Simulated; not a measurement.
**Fermi-surface data of TaS₂ (P-3m1)**

Consider the following.

```yaml
crystal:
  lattice:
    - [3.27362, 0.00000, 0.00000]
    - [-1.63681, 2.83504, 0.00000]
    - [0.00000, 0.00000, 5.59161]
  atoms:
    - { symbol: Ta, position: [0.00000, 0.00000, 0.00000] }
    - { symbol: S, position: [0.66667, 0.33333, 0.72253] }
    - { symbol: S, position: [0.33333, 0.66667, 0.27747] }
```

Level of theory: r2SCAN, rigid bands (plane waves, PAW, scalar-relativistic). Condition of this run: functional r2SCAN on the same cell. Geometry: cell and atoms relaxed with PBEsol+d3bj.

| Item | Result |
|---|---|
| density of states at the Fermi level | 1.28 states/(eV·cell), both spins |
| bare Sommerfeld coefficient | 1.00 mJ/(mol of atoms·K²) |
| Drude plasma energy | 5.9 (x), 5.9 (y), 3.2 (z) eV |
| root-mean-square Fermi velocity | 6.5e5 m/s |
| resistivity times τ | 13.8 (x), 13.8 (y), 47 (z) ×10⁻²² Ω·m·s |

A metal at this level (no band gap); rigid bands, thermally averaged at 300 K, both spins. Spin-orbit coupling is left out, which matters with elements this heavy. τ is one relaxation time for all states.
